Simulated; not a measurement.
**H on the 1x1 (0001) surface of WC-type MoN (cut with top plane Mo), one in a 2x2 cell, started at the site 'bridge Mo-Mo (span 2.9 Å)'**

Host crystal: WC-type MoN, a metal or without a clear band gap (PBE).

These are PBE (plane waves to 420 eV, PAW) values and carry that method's errors.

Set-up: 29 atoms, 8.4 Å thick at the start under the adsorbate (thin: gaps and levels are the slab's own); mesh 6x6x1; 0.1 eV smearing; dipole correction on; 12 atoms held, the rest relaxed; held to the start's symmetry, so lower structures may exist; no spin, no spin-orbit, no U, no dispersion correction. At the end it is bonded to 3 Mo. In PBE it is, or lies within 0.03 eV of, the lowest of the starts that converged.

| Quantity | Value |
|---|---|
| adsorption energy against ½ H2(g) | -1.12 eV |
| work function of the top face | 4.89 eV |
| change of the work function | 0.027 eV |
| change of the step from the bottom to the top vacuum level, against the clean slab | 0.025 eV |
| energy released by relaxation | 0.34 eV |
| height of the binding atom over the mean of the host atoms within 0.3 Å of the top one | 1.143 Å |
| nearest host atoms of the binding atom | Mo at 1.99 Å, Mo at 1.99 Å, Mo at 1.99 Å |
| largest move of a host atom | 0.02 Å |
| note | in the relaxation the adsorbate left its starting site by 0.8 Å |
| cost | around 9 core-minutes (rough) |

A negative adsorption energy means that the adsorbate is more stable on the surface than in its reference.
